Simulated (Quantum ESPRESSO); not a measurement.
Quantum ESPRESSO run on K2NaAl3F12 (P2_1/m, 36 atoms in the cell): self-consistent single point.

Method: BLYP, SSSP 1.1.2 efficiency (PBE) pseudopotentials (plane waves; Quantum ESPRESSO 7.5).

```xyz
36
Lattice="6.8761 0.0000 0.0000 0.0000 6.9167 0.0000 -0.0266 0.0000 9.5707" Properties=species:S:1:pos:R:3 pbc="T T T"
K      0.0893     1.7292     1.0174
K      6.7601     5.1875     8.5533
K      3.6561     5.1875     6.1434
K      3.1933     1.7292     3.4273
Na     5.4153     1.7292     7.2670
Na     1.4341     5.1875     2.3037
Al    -0.0133     3.4583     4.7853
Al    -0.0133     0.0000     4.7853
Al     3.4380     0.0000     0.0000
Al     3.4380     3.4583     0.0000
Al     2.0987     1.7292     6.8804
Al     4.7507     5.1875     2.6903
F      6.3160     1.7292     4.8007
F      0.5334     5.1875     4.7700
F      3.5569     1.7292     5.9453
F      3.2925     5.1875     3.6254
F      3.5924     5.1875     9.0137
F      3.2570     1.7292     0.5570
F      6.1555     5.1875     1.7084
F      0.6939     1.7292     7.8623
F      0.9114     0.2801     3.3402
F      5.9380     3.7385     6.2305
F      5.9380     6.6365     6.2305
F      0.9114     3.1782     3.3402
F      1.4430     0.4330     5.7941
F      5.4064     3.8913     3.7766
F      5.4064     6.4837     3.7766
F      1.4430     3.0253     5.7941
F      1.8015     6.6158     0.4881
F      5.0479     3.1575     9.0826
F      5.0479     0.3009     9.0826
F      1.8015     3.7592     0.4881
F      3.9979     3.8789     1.6653
F      2.8515     0.4205     7.9054
F      2.8515     3.0378     7.9054
F      3.9979     6.4961     1.6653
```

Reference input (self-consistent single point, DFT, LDA (PZ), plane waves, GBRV 1.5 ultrasoft (LDA) pseudopotentials): ecutwfc = 40 Ry; ecutrho = 200 Ry; occupations = smearing; smearing = cold; degauss = 0.0073499 Ry; K_POINTS = automatic 2 2 2 0 0 0; conv_thr = 1e-09 Ry. This run's input differs from it in these lines:

```diff
@@ -13,4 +13,4 @@
  ntyp = 4
- ecutwfc = 40
- ecutrho = 200
+ ecutwfc = 50
+ ecutrho = 400
  occupations = 'smearing'
@@ -18,2 +18,3 @@
  degauss = 0.0073499
+ input_dft = 'blyp'
 /
@@ -23,6 +24,6 @@
 ATOMIC_SPECIES
-K     39.0983  k_lda_v1.4.uspp.F.UPF
-Na    22.9898  na_lda_v1.5.uspp.F.UPF
-Al    26.9815  al_lda_v1.uspp.F.UPF
-F     18.9984  f_lda_v1.4.uspp.F.UPF
+K     39.0983  K.pbe-spn-kjpaw_psl.1.0.0.UPF
+Na    22.9898  na_pbe_v1.5.uspp.F.UPF
+Al    26.9815  Al.pbe-n-kjpaw_psl.1.0.0.UPF
+F     18.9984  f_pbe_v1.4.uspp.F.UPF
 ATOMIC_POSITIONS {crystal}
```

Its files differ too (potentials: SSSP 1.1.2 efficiency (PBE)).

Log, with long lists cut:

```
     Self-consistent Calculation

     iteration #  1     ecut=    50.00 Ry     beta= 0.70

     total energy              =   -2052.66084919 Ry
     estimated scf accuracy    <       4.22007810 Ry

     iteration #  2     ecut=    50.00 Ry     beta= 0.70

     total energy              =   -2053.92345395 Ry
     estimated scf accuracy    <       2.92676655 Ry

     iteration #  3     ecut=    50.00 Ry     beta= 0.70

     total energy              =   -2054.47437782 Ry
     estimated scf accuracy    <       0.02718503 Ry

   [... 6 blocks of this kind left out ...]

     iteration # 10     ecut=    50.00 Ry     beta= 0.70

     total energy              =   -2054.48400959 Ry
     estimated scf accuracy    <          7.4E-09 Ry

     iteration # 11     ecut=    50.00 Ry     beta= 0.70
     End of self-consistent calculation

   [... 15 lines left out ...]

   [... 15 lines left out ...]

     the Fermi energy is     7.6411 ev

!    total energy              =   -2054.48400959 Ry
     estimated scf accuracy    <          6.2E-10 Ry
     smearing contrib. (-TS)   =      -0.00000000 Ry
     internal energy E=F+TS    =   -2054.48400959 Ry

     convergence has been achieved in  11 iterations

     Forces acting on atoms (cartesian axes, Ry/au):

     atom    1 type  1   force =    -0.00102337    0.00000000    0.00035122
     atom    2 type  1   force =     0.00102337    0.00000000   -0.00035122
     atom    3 type  1   force =    -0.00168038    0.00000000    0.00244467
     atom    4 type  1   force =     0.00168038    0.00000000   -0.00244467
   [... lines left out ...]

     Total force =     0.145963     Total SCF correction =     0.000044

          total   stress  (Ry/bohr**3)                   (kbar)     P=       89.94
   0.00065497   0.00000000  -0.00005894           96.35        0.00       -8.67
   0.00000000   0.00055581   0.00000000            0.00       81.76        0.00
  -0.00005894   0.00000000   0.00062351           -8.67        0.00       91.72

   JOB DONE.
```

The run converged in 11 iterations. Against the reference run the pressure goes from -0.56 to 8.99 GPa, the largest force goes from 0.597 to 1.054 eV/Å and the gap on the mesh goes from 6.926 to 7.330 eV. The full log also holds: “c_bands:  2 eigenvalues not converged”.

The starting cell comes from a database of published, mostly measured structures (it also holds non-ambient and calculated ones), without a prior relaxation at this level. Its lattice was rescaled by a random factor within 2.5 % of one. With a pressure of about 9 GPa the cell is away from its equilibrium volume at this level. Forces in this geometry exceed 1 eV/Å.

Cost on one core of a shared machine: roughly 10 min.
